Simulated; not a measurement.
Defect: Sc-vacancy pair (Sc on one host Ti site, one O site vacant) in tetragonal SrTiO3, charge state +1. Computed with PBE, PAW (plane waves to 420 eV).

Settings: 80 host sites, the relaxed PBE lattice, one k-point at (0.250, 0.250, 0.250), smearing 0.01 eV, spin-restricted, no image-charge correction. Energies are static. The charge state is imposed; whether it is stable for some Fermi level was not computed. Forms of the defect that were not tried may lie lower. The start lies 0.13 eV above the lowest site run (PBE).

Barriers: single points on a 2×2×2 k-point mesh shifted by half a step at the bands' geometries.

Relaxed starting cell (atoms counted from 1):

```xyz
79
Lattice="11.1106 0.0000 0.0000 0.0000 11.1106 0.0000 0.0000 0.0000 7.8936" Properties=species:S:1:pos:R:3 pbc="T T T"
Sr     2.8875    -0.0041     1.9427
Sr     2.7872     5.5501     1.8854
Sr     8.2186    -0.0016     1.9514
Sr     8.2868     5.5482     1.8845
Sr    -0.0203     2.8916     1.9423
Sr    -0.0183     8.2218     1.9479
Sr     5.5500     2.7995     1.8856
Sr     5.5479     8.2994     1.8860
Sc    -0.0008    -0.0042    -0.0521
Ti    -0.0118     5.5476    -0.0631
Ti     5.5472    -0.0098    -0.0613
Ti     5.5449     5.5543    -0.1025
Ti     2.7480     2.7530    -0.0623
Ti     2.7377     8.3516    -0.0612
Ti     8.3442     2.7454    -0.0598
Ti     8.3495     8.3549    -0.0616
O      2.9100     2.8707     2.0129
O      2.9049     8.2147     2.0123
O      8.2429     2.8781     2.0091
O      8.2497     8.2095     2.0143
O     -0.0227     5.5728     1.9989
O      5.5437     0.0271     1.9993
O      5.5404     5.5727     2.0236
O      1.3823     4.1722     0.0439
O      1.4087     9.6931     0.3182
O      6.9424     4.1595    -0.0187
O      6.9280     9.7201     0.0422
O      1.4184     1.4123     0.2916
O      1.3911     6.9409     0.0072
O      6.9454     1.3870     0.0019
O      6.9504     6.9486    -0.0377
O      4.1539     4.1771    -0.0432
O      4.1627     9.7389     0.0051
O      9.7183     4.1820    -0.0018
O      9.6872     9.7036     0.2852
O      4.1785     1.3999    -0.0128
O      4.1665     6.9604    -0.0616
O      9.7027     1.4212     0.2792
O      9.7270     6.9451    -0.0146
Sr    -0.0111     2.8859     5.8529
Sr    -0.0159     8.2140     5.8640
Sr     5.5446     2.7827     5.8873
Sr     5.5454     8.3191     5.8899
Sr     2.8876     0.0016     5.8605
Sr     2.7729     5.5459     5.8848
Sr     8.2148    -0.0013     5.8603
Sr     8.3085     5.5490     5.8903
Ti     2.7609     2.7715     3.8460
Ti     2.7674     8.3143     3.8529
Ti     8.2955     2.7880     3.8580
Ti     8.2914     8.3021     3.8580
Ti    -0.0116    -0.0124     4.0521
Ti    -0.0243     5.5494     3.8891
Ti     5.5369    -0.0092     3.8903
Ti     5.5163     5.5425     3.9174
O      0.0181    -0.0170     5.8666
O      0.0293     5.5422     5.9369
O      5.5750    -0.0148     5.9377
O      5.5778     5.5451     5.9398
O      2.6342     2.6731     5.9515
O      2.6315     8.4856     5.9458
O      8.4570     2.6600     5.9422
O      8.4426     8.4818     5.9506
O      4.1671     1.3882     4.0143
O      4.1618     6.9522     4.0804
O      9.7852     1.3482     3.7191
O      9.7319     6.9539     4.0177
O      4.1770     4.1653     4.0563
O      4.1735     9.7310     3.9772
O      9.7457     4.1575     3.9820
O      9.7860     9.7641     3.7212
O      1.3630     1.3644     3.7256
O      1.3814     6.9706     3.9723
O      6.9634     1.3908     3.9779
O      6.9491     6.9630     4.0580
O      1.4001     4.1738     3.9586
O      1.3693     9.7863     3.6864
O      6.9657     4.1738     4.0370
O      6.9702     9.7440     3.9611
```
Cell charge +1.

End state 1 differs by these moves (Å; atoms that move under 0.15 Å are left out):

```
atom  element     Δx     Δy     Δz
----  -------  -----  -----  -----
12         Ti   0.02   0.01   0.17
18          O  -0.17   0.21   0.00
20          O   0.05   0.14  -0.05
25          O  -0.09  -0.18  -0.35
27          O  -0.11  -0.08  -0.07
28          O   0.17  -0.08  -0.29
29          O   0.14  -0.12  -0.01
33          O  -0.09   0.12   0.00
35          O  -0.15   0.12  -0.29
36          O   0.12   0.12   0.01
37          O   0.12   0.11   0.07
38          O   0.13   0.15  -0.27
39          O   0.10   0.12   0.01
44         Sr  -0.05   0.04   0.15
48         Ti   0.00  -0.02   0.16
49         Ti   0.11  -0.14   0.12
50         Ti  -0.04   0.02   0.16
51         Ti   0.02  -0.03   0.15
52         Ti  -0.17   0.10  -0.11
56          O   0.23  -0.14  -0.11
60          O   0.17   0.15  -0.05
61          O   0.14  -0.08  -0.09
62          O  -0.09   0.13  -0.06
63          O  -0.14  -0.14  -0.05
65          O  -0.12  -0.13  -0.16
66          O  -0.20  -0.07   0.17
67          O  -0.16  -0.12  -0.09
68          O   0.15  -0.07  -0.11
70          O   0.15  -0.10  -0.05
71          O   0.06  -0.15   0.22
72          O  -0.05   0.15   0.21
73          O  -0.17   0.30  -0.03
74          O  -0.12   0.16  -0.03
75          O  -0.16   0.15  -0.13
76          O   0.15   0.20  -0.02
77          O  -1.08   1.11  -1.55
78          O   0.15   0.17  -0.08
```

### Question
What forward and backward barriers to end state 1 does PBE, PAW give?

### Answer
forward 0.31 eV, backward 0.44 eV; at the saddle point atom 77 has neighbours Ti at 1.78 Å. The saddle point's order was not checked.
